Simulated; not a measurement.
Starting geometry of a relaxation of a model of amorphous In₉Ga₉Zn₉O₃₉Lu₂, as a machine-learned potential (CHGNet) left it. It is a model cell: composition and starting density were chosen by hand, and all elements were melted together.

```
Ga9In9Lu2Zn9O39
1.0
    9.52733     0.00000     0.00000
    0.00000     9.52733     0.00000
    0.00000     0.00000     9.52733
In Ga Zn O Lu
9 9 9 39 2
Direct
  0.17149   0.75265   0.66834
  0.74254   0.12269   0.48519
  0.20759   0.32472   0.14301
  0.20059   0.95361   0.14843
  0.49099   0.62308   0.71574
  0.29767   0.02500   0.84539
  0.80377   0.74040   0.63180
  0.90032   0.42870   0.32930
  0.05961   0.18965   0.65972
  0.31017   0.44259   0.48441
  0.51138   0.27685   0.67087
  0.05021   0.94334   0.43929
  0.56487   0.35671   0.28554
  0.83935   0.41896   0.65753
  0.62618   0.46856   0.94434
  0.16548   0.63966   0.30845
  0.56443   0.66621   0.35434
  0.35393   0.13732   0.42950
  0.84838   0.77934   0.22713
  0.84782   0.11009   0.17359
  0.52413   0.92199   0.63562
  0.71497   0.08938   0.82063
  0.34429   0.63880   0.03879
  0.50940   0.16341   0.07254
  0.93744   0.28015   0.95121
  0.94847   0.91084   0.89250
  0.24462   0.40456   0.82368
  0.64039   0.79858   0.23298
  0.71034   0.25206   0.67792
  0.83798   0.78373   0.01408
  0.41467   0.98531   0.04432
  0.22592   0.22592   0.93526
  0.87943   0.55488   0.52279
  0.49796   0.35949   0.49140
  0.00485   0.38514   0.77201
  0.52931   0.36661   0.08447
  0.68322   0.88388   0.77594
  0.71963   0.22741   0.29516
  0.97795   0.61393   0.21351
  0.92759   0.10742   0.83398
  0.67996   0.51250   0.30664
  0.52294   0.05042   0.47599
  0.38282   0.59025   0.36753
  0.92198   0.26843   0.50264
  0.69825   0.07191   0.03145
  0.98297   0.72337   0.77455
  0.20836   0.03549   0.35259
  0.52383   0.64840   0.95334
  0.48550   0.10727   0.76301
  0.15895   0.44040   0.34395
  0.59027   0.73069   0.54112
  0.86472   0.93977   0.51973
  0.25640   0.74698   0.17792
  0.97251   0.95346   0.24229
  0.38739   0.23930   0.26027
  0.18749   0.50951   0.99983
  0.37084   0.81833   0.73950
  0.81214   0.44410   0.99348
  0.98881   0.27326   0.15791
  0.70946   0.54898   0.75358
  0.27439   0.54534   0.65715
  0.47056   0.41125   0.80693
  0.11404   0.75673   0.45650
  0.14395   0.98781   0.63321
  0.26582   0.25506   0.56982
  0.14610   0.90007   0.94386
  0.61966   0.85364   0.01193
  0.96600   0.60080   0.97663
```

These are PBE, scalar-relativistic without spin-orbit coupling (plane waves to 420 eV, PAW) values and carry that method's errors. Sampling: the zone centre alone; Fermi-Dirac width 0.02 eV; no spin polarisation. The cell may change its shape at fixed volume.

Bonds are counted up to In-In 3.12 Å, In-Ga 2.90 Å, In-Zn 2.90 Å, In-O 2.66 Å, In-Lu 3.62 Å, Ga-Ga 2.68 Å, Ga-Zn 2.68 Å, Ga-O 2.34 Å, Ga-Lu 3.40 Å, Zn-Zn 2.68 Å, Zn-O 2.46 Å, Zn-Lu 3.40 Å, O-O 1.58 Å, O-Lu 2.78 Å, Lu-Lu 4.11 Å. Two cations that share two anions don't count as bonded, nor two that share one unless they lie closer than In-In 3.04 Å, In-Ga 2.82 Å, In-Zn 2.82 Å, In-Lu 3.52 Å, Ga-Ga 2.61 Å, Ga-Zn 2.61 Å, Ga-Lu 3.31 Å, Zn-Zn 2.61 Å, Zn-Lu 3.31 Å, Lu-Lu 4.00 Å.

**Question.** What does the relaxation do?

**Answer.** The energy falls by 10 meV/atom in 19 steps, and the largest force component goes from 0.41 to 0.025 eV/Å. The calculation finished and met its thresholds. Stress components of up to 0.4 GPa stay. Mean coordination at one set of cut-offs (metal atoms count anions alone where O, N, F or Cl are present): In 5.56 to 5.67, Ga 4.67 to 4.67, Zn 4.22 to 4.33, O 3.62 to 3.72, Lu 5.50 to 6.50.

**Question.** Which 6 atoms move most, and how (Å, apart from the cell's own change and a common shift)?

**Answer.** 
| atom | dx | dy | dz |
|---|---|---|---|
| Lu68 | -0.27 | -0.15 | -0.39 |
| O36 | -0.48 | -0.05 | 0.11 |
| Ga15 | -0.34 | -0.14 | 0.24 |
| O60 | 0.31 | 0.17 | -0.03 |
| O44 | 0.23 | -0.20 | 0.13 |
| Zn24 | 0.03 | -0.11 | 0.29 |
